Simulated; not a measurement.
## Effect of biaxial strain +2.50 %, plane normal [111], relaxed out of plane on PbTe

The reference is PbTe in the rock salt structure (space group Fm-3m, No. 225; a = 6.380 Å). Axes: x, y, z lie along the cube axes.

It is then changed as follows: tensile biaxial strain of 2.50 % in the plane normal to [111], as in epitaxy on a mismatched substrate; the out-of-plane cell vector and the atoms relax.

All numbers come from plane-wave PAW DFT at the LDA level (unnamed code 420 eV), scalar-relativistic without spin-orbit coupling. Γ-centred 9×9×9 mesh, Fermi–Dirac width 0.05 eV.

The space group becomes R-3m (No. 166) (base: Fm-3m (No. 225)) and the shortest interatomic distance grows by 0.025 Å, from 3.190 Å to 3.215 Å. The energy grows by 8.0 meV/atom and the pressure (mean of the normal stresses, compression positive) goes from zero to -1.03 GPa. The band gap drops by 0.30 eV, from 0.57 eV to 0.27 eV and the gap character amounts to indirect, L → T. The smallest direct gap decreases by 0.02 eV (0.57 eV → 0.55 eV) and the electron mass becomes 0.30 mₑ along k, 0.093 mₑ across (at T) (base: 0.24 mₑ along k, 0.095 mₑ across (at L)). The out-of-plane strain is -2.74 % and the ratio −ε⊥/ε∥ is 1.10.

Final structure (turned so that z lies along the plane normal):

```yaml
crystal:
  lattice:
    - [4.62383, 0.00000, 0.00000]
    - [2.31192, 4.00435, 0.00000]
    - [2.31192, -1.33478, 3.58226]
  atoms:
    - { symbol: Te, position: [0.00000, 0.50000, 0.50000] }
    - { symbol: Pb, position: [0.00000, 0.00000, 0.00000] }
```

Cost of the whole job for the changed cell (relaxation, final SCF and bands): very roughly 30 core-seconds.

Spin-orbit coupling, missing from the scalar runs, can matter with Pb and Te. Masses are band curvatures over ±0.01 Å⁻¹ around the edge. Along k means along the line from Γ to the band edge. Stability against distortions was not tested. The zero or small gap of PbTe under biaxial strain +2.50 %, plane normal [111], relaxed out of plane can change with the level of theory. k-point labels follow each cell's own Brillouin zone.
